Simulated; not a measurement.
The slab is beta-cristobalite SiO2(100) with geminal silanols, 2x2 cell, lowest Si atoms H-capped and held; cell 10.3 x 10.3 Å; in-plane lattice constant set by hand; about 5 Å thick over the host's atoms, 20 atoms held. All values below come from PBE-D3(BJ) (plane waves to 420 eV, PAW). k mesh 1 x 1 x 1. The slab states were run without spin polarisation. Results hold for this slab, coverage and mesh. All energies are electronic energies at 0 K, without vibrations. Each state was relaxed from one prepared geometry.

End state of this step: the surface fragment of SiH2Cl2 exchanges a second ligand with a neighbouring O-H group. Atoms near the product:

```
atom     x (Å)   y (Å)  z (Å)
------  ------  ------  -----
Si(1)    0.258   5.472  5.724
O(12)   -0.315   9.398  4.820
O(15)    0.548   6.814  4.852
O(36)    1.363  10.323  6.690
H(37)    1.142   9.640  7.356
O(38)   -1.203  11.199  6.615
O(40)    1.628   5.064  6.473
H(41)   -0.581   7.092  7.796
O(42)   -0.885   5.821  6.866
H(43)   -1.840   5.662  6.657
O(48)   -3.520   5.135  6.468
Si(a0)   2.904   5.054  7.494
Cl(a2)  -0.254   8.152  8.574
H(a3)    2.561   5.811  8.724
H(a4)    3.265   3.635  7.751
```

Problem. What energy does it take to move HCl into the gas, one a cell, with the surface relaxed behind it, and what are its closest contacts before it leaves?

Solution. 0.58 eV. Its closest contacts to the rest of the cell: H(41)...O(42) 1.60 Å, H(41)...H(43) 2.22 Å, Cl(a2)...H(37) 2.38 Å.

The cristobalite slab is an idealised model of a hydroxylated silica surface, not a relaxed bulk phase.
